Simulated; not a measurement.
Step 3 of a relaxation of a melt-quenched model of amorphous silicon oxynitride (Si45O18N48). It is a model cell: composition and starting density were chosen by hand, and all elements were melted together.

```
N16O6Si15
1.0
   11.11819     0.00000     0.00000
    0.00000    11.11819     0.00000
    0.00000     0.00000    11.11819
Si O N
45 18 48
Direct
  0.11242   0.78586   0.89598
  0.75806   0.35861   0.95945
  0.59882   0.14594   0.60883
  0.25329   0.17808   0.23330
  0.54760   0.31453   0.83771
  0.99190   0.58333   0.45429
  0.88611   0.57899   0.88012
  0.50722   0.68348   0.50868
  0.34263   0.20935   0.52596
  0.63712   0.86865   0.31479
  0.74940   0.49887   0.52841
  0.37457   0.14691   0.99774
  0.65792   0.56671   0.28600
  0.81969   0.25240   0.48835
  0.81519   0.66368   0.66464
  0.36860   0.47476   0.64181
  0.51537   0.90640   0.09183
  0.21037   0.15134   0.77933
  0.50326   0.95815   0.53889
  0.14080   0.61488   0.08700
  0.11625   0.63272   0.67189
  0.59769   0.52719   0.77887
  0.87783   0.92291   0.82587
  0.08884   0.91850   0.67020
  0.90292   0.50503   0.14127
  0.16173   0.34774   0.71675
  0.55904   0.35435   0.46017
  0.44359   0.73701   0.73433
  0.71150   0.06312   0.23683
  0.54845   0.70119   0.15048
  0.12217   0.81048   0.44534
  0.32811   0.93417   0.91226
  0.00987   0.16705   0.30917
  0.36563   0.55589   0.23882
  0.66817   0.88564   0.67057
  0.80128   0.25148   0.19546
  0.93987   0.76359   0.06837
  0.91055   0.41577   0.71165
  0.20276   0.01499   0.38488
  0.96457   0.15173   0.69615
  0.66373   0.75823   0.88882
  0.37442   0.80990   0.31724
  0.12835   0.41598   0.26816
  0.90703   0.91898   0.28475
  0.72970   0.13504   0.84602
  0.06364   0.07480   0.40998
  0.88306   0.14238   0.57304
  0.27798   0.44490   0.27947
  0.06996   0.73757   0.13580
  0.86199   0.83399   0.16929
  0.80278   0.54644   0.25100
  0.28110   0.61220   0.13040
  0.99206   0.83055   0.37301
  0.37302   0.82866   0.82185
  0.45175   0.23798   0.90834
  0.65977   0.20886   0.23291
  0.75411   0.78730   0.60731
  0.20706   0.03772   0.23189
  0.13284   0.64192   0.94096
  0.20501   0.87530   0.96631
  0.37396   0.65762   0.35605
  0.94080   0.88622   0.69202
  0.18043   0.28168   0.85060
  0.63299   0.43261   0.89847
  0.06123   0.49255   0.14250
  0.60263   0.96730   0.19545
  0.63013   0.20303   0.74693
  0.52244   0.54976   0.19275
  0.42994   0.80048   0.17158
  0.47938   0.43063   0.74264
  0.76416   0.95797   0.34664
  0.82866   0.37397   0.10155
  0.65491   0.24257   0.49760
  0.95101   0.05362   0.21318
  0.09749   0.67318   0.52181
  0.86709   0.42462   0.86342
  0.64458   0.72051   0.27784
  0.25485   0.24067   0.65063
  0.51774   0.83417   0.63849
  0.29516   0.14765   0.39530
  0.96341   0.57664   0.72470
  0.09178   0.06312   0.72985
  0.64406   0.47278   0.41241
  0.87692   0.24856   0.34484
  0.71432   0.21538   0.96761
  0.88610   0.61766   0.03225
  0.20911   0.49265   0.67854
  0.49207   0.87948   0.40151
  0.71040   0.90457   0.82330
  0.83178   0.37915   0.57855
  0.01380   0.30234   0.69869
  0.41536   0.36095   0.51252
  0.12032   0.26284   0.25554
  0.39977   0.63169   0.62146
  0.16064   0.92497   0.53911
  0.85419   0.61078   0.50945
  0.13286   0.77240   0.74394
  0.69422   0.55514   0.66005
  0.44994   0.10321   0.57590
  0.60625   0.78313   0.03009
  0.84075   0.10268   0.15503
  0.86767   0.08029   0.80576
  0.23775   0.85449   0.35070
  0.34290   0.21670   0.12582
  0.65201   0.00546   0.57865
  0.78887   0.68503   0.82830
  0.43516   0.99404   0.00660
  0.55061   0.67122   0.82162
  0.29781   0.07622   0.87118
  0.96506   0.84270   0.93310
  0.03981   0.47804   0.37220
```

Calculation: PBE, scalar-relativistic without spin-orbit coupling (plane waves to 420 eV, PAW). Sampling: the zone centre alone; Fermi-Dirac width 0.02 eV; no spin polarisation.

Task: What forces act on the atoms?

Result: 
| atom | Fx | Fy | Fz |
|---|---|---|---|
| Si1 | 0.08 | -0.07 | 0.20 |
| Si2 | 0.64 | -0.03 | 0.09 |
| Si3 | -0.24 | -0.16 | -0.34 |
| Si4 | -0.17 | -0.64 | 1.20 |
| Si5 | -0.20 | 0.05 | -0.53 |
| Si6 | -0.04 | 0.31 | -0.10 |
| Si7 | -0.09 | 0.00 | 0.44 |
| Si8 | 0.05 | -0.05 | 0.66 |
| Si9 | 0.09 | 0.17 | 0.20 |
| Si10 | -0.04 | 0.56 | 0.31 |
| Si11 | 0.21 | 0.26 | 0.27 |
| Si12 | 0.71 | 0.17 | -0.06 |
| Si13 | 0.52 | 0.02 | 0.09 |
| Si14 | 0.51 | -0.71 | 0.73 |
| Si15 | -0.90 | -0.02 | -0.16 |
| Si16 | 0.46 | 0.27 | -0.10 |
| Si17 | 0.05 | -0.63 | 0.09 |
| Si18 | 0.37 | 0.44 | -0.20 |
| Si19 | -0.22 | 0.47 | -0.40 |
| Si20 | -0.25 | -0.13 | 0.83 |
| Si21 | -0.25 | 0.06 | 0.01 |
| Si22 | -0.26 | 0.71 | 0.19 |
| Si23 | 0.19 | -0.07 | -0.87 |
| Si24 | -0.44 | -0.73 | 0.04 |
| Si25 | -0.42 | -0.01 | 0.45 |
| Si26 | 0.12 | -0.28 | 0.18 |
| Si27 | -0.14 | -0.03 | 0.05 |
| Si28 | 0.11 | -0.36 | -0.01 |
| Si29 | -0.09 | 0.37 | -0.68 |
| Si30 | -0.10 | -0.05 | 0.11 |
| Si31 | 0.29 | -0.35 | 0.31 |
| Si32 | -0.04 | 0.22 | 0.30 |
| Si33 | -0.03 | -0.63 | -0.28 |
| Si34 | -0.11 | 0.09 | 0.05 |
| Si35 | 0.40 | 0.04 | -0.28 |
| Si36 | 0.14 | 0.16 | 0.50 |
| Si37 | -0.44 | 0.40 | 0.41 |
| Si38 | -0.12 | -0.61 | -0.08 |
| Si39 | -0.33 | 0.47 | -0.16 |
| Si40 | 0.04 | -0.62 | 0.67 |
| Si41 | -0.29 | 0.04 | 0.03 |
| Si42 | 0.39 | -0.76 | -0.61 |
| Si43 | -0.38 | 0.37 | -0.32 |
| Si44 | -0.36 | -0.14 | 0.47 |
| Si45 | 0.06 | 0.49 | 0.02 |
| O46 | 0.02 | 0.40 | 0.25 |
| O47 | -0.55 | 0.82 | -0.65 |
| O48 | 0.29 | -0.09 | 0.27 |
| O49 | 0.18 | -0.06 | -0.24 |
| O50 | 0.19 | -0.34 | -0.30 |
| O51 | 0.00 | -0.09 | -0.35 |
| O52 | 0.11 | 0.04 | -0.37 |
| O53 | -0.37 | 0.37 | -0.59 |
| O54 | -0.18 | -0.07 | -0.23 |
| O55 | -0.20 | 0.13 | 0.74 |
| O56 | 0.49 | -0.27 | 0.16 |
| O57 | 0.05 | -0.03 | 0.25 |
| O58 | -0.29 | -0.09 | -0.11 |
| O59 | 0.06 | 0.18 | -0.50 |
| O60 | -0.26 | -0.45 | -0.08 |
| O61 | -0.19 | 0.05 | -0.69 |
| O62 | 0.08 | 0.37 | 0.58 |
| O63 | 0.03 | 0.11 | 0.10 |
| N64 | 0.30 | -0.50 | 0.29 |
| N65 | 0.33 | 0.02 | 0.01 |
| N66 | 0.07 | 0.24 | 0.68 |
| N67 | 0.09 | -0.09 | 0.38 |
| N68 | -0.28 | 0.02 | -0.07 |
| N69 | 0.23 | 0.03 | 0.24 |
| N70 | -0.40 | -0.46 | -0.19 |
| N71 | 0.06 | -0.18 | -0.01 |
| N72 | -0.35 | -0.34 | 0.17 |
| N73 | -0.21 | 0.16 | -0.22 |
| N74 | 0.03 | 0.49 | 0.35 |
| N75 | 0.18 | 0.54 | -0.01 |
| N76 | 0.02 | 0.29 | -0.52 |
| N77 | 0.05 | -0.16 | -0.28 |
| N78 | 0.11 | -0.14 | -0.15 |
| N79 | 0.05 | 0.30 | -0.32 |
| N80 | 0.12 | -0.10 | -0.11 |
| N81 | 0.26 | -0.17 | 0.04 |
| N82 | -0.12 | 0.36 | 0.00 |
| N83 | 0.03 | -0.19 | 0.03 |
| N84 | -0.22 | 0.26 | -0.49 |
| N85 | -0.24 | -0.21 | -0.13 |
| N86 | 0.15 | 0.13 | -0.38 |
| N87 | -0.05 | -0.16 | 0.22 |
| N88 | 0.57 | 0.19 | 0.37 |
| N89 | 0.16 | -0.12 | 0.20 |
| N90 | -0.05 | -0.03 | -0.10 |
| N91 | -0.28 | 0.31 | -0.14 |
| N92 | 0.06 | -0.16 | 0.03 |
| N93 | -0.35 | 0.16 | 0.01 |
| N94 | 0.18 | 0.23 | 0.11 |
| N95 | -0.01 | -0.34 | 0.25 |
| N96 | -0.15 | 0.10 | -0.07 |
| N97 | 0.39 | 0.43 | -0.05 |
| N98 | 0.25 | -0.21 | -0.24 |
| N99 | 0.27 | -0.12 | -0.15 |
| N100 | -0.01 | -0.13 | -0.18 |
| N101 | 0.06 | -0.22 | 0.06 |
| N102 | -0.17 | 0.43 | -0.03 |
| N103 | -0.57 | 0.17 | 0.32 |
| N104 | 0.70 | -0.09 | -1.63 |
| N105 | -0.21 | -0.21 | 0.30 |
| N106 | 0.38 | -0.22 | -0.18 |
| N107 | -0.17 | 0.45 | -0.51 |
| N108 | 0.15 | -0.12 | -0.08 |
| N109 | -0.52 | 0.28 | -0.06 |
| N110 | 0.13 | -0.18 | 0.10 |
| N111 | 0.03 | -0.76 | 0.15 |
(forces in eV/Å)
